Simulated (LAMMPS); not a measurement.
MD of liquid CdTe at zero pressure, 216 atoms, started from the melt; each row is its own run of 15 ps at constant pressure.

Level of theory: classical MD, pair style bop, file CdTeSe.bop.table; code LAMMPS.

| T (K) | volume (Å³/atom) |
|---|---|
| 940 | 32.979 |
| 1220 | 34.691 |
| 1350 | 35.244 |
| 1490 | 36.655 |

Problem. Fit a straight line, y = a + b x, to these rows (x is the first column, y the second) and predict the run at x = 1080.

Solution. Least squares gives a = 26.862 and b = 0.006424. At x = 1080 the fit predicts 33.800 Å³/atom. The run itself gave 34.7 ± 0.2 Å³/atom, so the fit is 2.6 % low.

Caution (rows 940; 1490): enthalpy drifts during the constant-pressure average: a transition or slow ageing may be under way. Their volumes may not be settled, and both ends of the fit rest on them, so its miss at 1080 K needn't mean that the equilibrium liquid's volume curves with temperature.

Caution: a run this short can hold a crystal over, or a liquid under, the potential's own melting point, which these runs don't give.

Caution: the real compound melts congruently only under the pressure of its own vapour and loses its more volatile element when open.
